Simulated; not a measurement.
The reference is ZrO₂ (space group P2_1/c, No. 14; a = 5.1893 Å, b = 5.2418 Å, c = 5.3790 Å, α = γ = 90.00°, β = 99.67°).

Structures relaxed with PBE (PAW, without spin-orbit coupling), earlier PAW set.

Base:

Simulated powder pattern, Cu Kα1, λ = 1.54056 Å (kinematic, ideal powder, no thermal factors, no anomalous dispersion; the 10 strongest lines at most, above 2 %, up to 2θ = 90°):

```json
[
 {"2θ (°)": "23.85", "I/Imax (%)": "14", "hkl": "(011)"},
 {"2θ (°)": "24.29", "I/Imax (%)": "13", "hkl": "(110)"},
 {"2θ (°)": "27.88", "I/Imax (%)": "100", "hkl": "(1 1 -1)"},
 {"2θ (°)": "31.29", "I/Imax (%)": "69", "hkl": "(111)"},
 {"2θ (°)": "33.78", "I/Imax (%)": "21", "hkl": "(002)"},
 {"2θ (°)": "35.05", "I/Imax (%)": "15", "hkl": "(200)"},
 {"2θ (°)": "40.30", "I/Imax (%)": "13", "hkl": "(2 1 -1)"},
 {"2θ (°)": "48.82", "I/Imax (%)": "19", "hkl": "(022)"},
 {"2θ (°)": "49.77", "I/Imax (%)": "24", "hkl": "(220)"},
 {"2θ (°)": "50.02", "I/Imax (%)": "13", "hkl": "(1 2 -2)"}
]
```

One thing is altered: Mg takes the place of Zr on all its sites; the structure is relaxed again.

Question: How do the reflections move or split?

Answer: 
Simulated powder pattern, Cu Kα1, λ = 1.54056 Å (kinematic, ideal powder, no thermal factors, no anomalous dispersion; the 10 strongest lines at most, above 2 %, up to 2θ = 90°):

| 2θ (°) | I/Imax (%) | hkl |
|---|---|---|
| 29.60 | 71 | (111) |
| 37.43 | 47 | (113) |
| 46.44 | 100 | (024) |
| 49.96 | 12 | (115) |
| 56.68 | 11 | (131) |
| 58.34 | 44 | (204) |
| 58.97 | 43 | (220) |
| 61.71 | 10 | (133) |
| 66.62 | 13 | (008) |
| 68.92 | 12 | (040) |

The indices refer to each structure's own conventional cell; one index is shown for lines that coincide. The space group is now Fmmm (No. 69).

No phonon test of stability was made. As relaxed here, MgO2 is a hypothetical phase, not in the database extracts checked. All final runs are without spin polarisation.
